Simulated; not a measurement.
Consider this model of liquid or glassy (it is in mid-quench) Si₃₀N₄₀W. The frame is taken from the quench, at a set temperature of 2392 K (mean kinetic temperature of the ramp that ends there 2888 K), run with the CHGNet potential and a short-range wall. N atoms were pushed apart under 1.9 Å during the dynamics, to hinder bonds among them. The volume is set by the preparation, not predicted. It is a model cell: composition and starting density were chosen by hand, and all elements were melted together. Formal charges leave 6 electrons over. Levels lie close to the Fermi energy in this frame, and no moments were tried. The stretch lasted under a few ps.

```xyz
71
Lattice="9.3053 0.0000 0.0000 0.0000 9.3053 0.0000 0.0000 0.0000 9.3053" Properties=species:S:1:pos:R:3 pbc="T T T"
Si     5.9888     1.0448     7.0262
Si     3.5050     8.8026     4.7104
Si     0.7571     7.3403     9.2241
Si     0.9800     0.1268     6.8314
Si     4.6220     8.5388     2.3335
Si     8.6207     4.3660     0.7604
Si     6.7696     7.9319     4.4376
Si     8.0147     5.8884     2.7265
Si     5.4617     7.5175     6.7548
Si     3.4403     6.4926     0.4658
Si     7.9837     2.3835     6.3752
Si     2.4868     2.2798     4.9339
Si     4.8525     2.6927     5.0541
Si     2.0163     3.4062     2.2670
Si     0.6619     7.3095     5.0625
Si     6.2197     1.5821     2.7083
Si     2.1876     6.7756     2.8259
Si     2.6999     7.0085     7.1806
Si     0.5514     4.8243     7.8184
Si     2.1449     4.6342     5.5976
Si     7.9900     7.2248     7.3027
Si     8.2984     4.6287     5.6689
Si     8.7435     8.5816     2.0781
Si     5.4006     1.3780     0.1294
Si     9.0652     2.5043     3.4293
Si     8.2065     1.1158     0.3725
Si     0.8113     1.8653     9.0845
Si     3.3826     3.3919     8.8827
Si     3.5179     0.9938     7.4424
Si     6.5025     6.8736     0.4763
N      0.5290     0.2026     0.7755
N      0.0297     8.5592     8.1293
N      2.7455     5.1225     2.0525
N      8.4914     3.0203     4.8715
N      3.6660     1.1858     5.4026
N      3.4729     3.6708     5.3181
N      9.2266     6.0586     6.0166
N      5.7758     3.1374     3.6051
N      6.7351     5.3434     1.5093
N      4.6534     9.1844     7.4295
N      6.3102     2.4820     6.3767
N      2.4764     7.6572     8.7171
N      7.0450     6.2099     3.9480
N      8.9126     0.9524     6.4912
N      7.1193     8.3797     6.2066
N      3.9844     7.1562     5.8335
N      2.1523     5.3623     7.0167
N      4.4191     2.5540     7.9418
N      3.0911     8.1675     3.1699
N      2.0653     1.2071     8.0534
N      1.2174     2.9818     5.5862
N      1.7538     2.1627     3.1384
N      5.6367     2.8662     1.0054
N      2.0873     2.7992     0.6797
N      8.7542     3.6863     7.0834
N      6.4810     6.5389     8.1465
N      8.7101     2.9369     0.0727
N      1.8456     8.3286     5.6725
N      4.8292     7.6255     1.0319
N      9.2688     5.7580     9.1001
N      4.2024     5.0790     0.0951
N      8.5134     7.9003     3.9067
N      7.9876     1.1834     2.5424
N      9.2133     4.1584     2.6397
N      7.5096     8.3142     0.9633
N      5.2827     8.5622     3.9531
N      0.6554     7.1599     1.7216
N      5.0358     0.7862     1.6237
N      6.8177     0.8591     8.6376
N      1.8647     6.1101     4.4464
W      5.2226     4.3004     1.9090
```

Computed with PBE, scalar-relativistic without spin-orbit coupling (plane waves to 420 eV, PAW). Sampling: the zone centre alone; Fermi-Dirac width 0.1 eV; no spin polarisation. One k-point is coarse where levels lie close to the Fermi energy, as here: forces can move by some tenths of an eV/Å on a denser mesh.

### Question
What static pressure (without the ions' kinetic part) does the frame have on this sampling and cutoff?

### Answer
3.32 GPa

### Question
Which atoms bear the largest forces, and how large is the r.m.s. force component?

### Answer
Si14 (8.58 eV/Å along [0.15, 0.88, -0.45]), N52 (8.09 eV/Å along [-0.20, -0.64, 0.74]), N59 (6.52 eV/Å along [0.10, -0.83, -0.55]), N32 (6.44 eV/Å along [-0.19, -0.92, -0.35]), Si1 (5.87 eV/Å along [0.30, -0.74, 0.60]), Si28 (5.77 eV/Å along [-0.25, 0.86, 0.45]), Si27 (5.77 eV/Å along [0.96, 0.05, 0.28]), Si6 (5.73 eV/Å along [-0.07, 0.57, 0.82]). The r.m.s. component is 2.45 eV/Å.
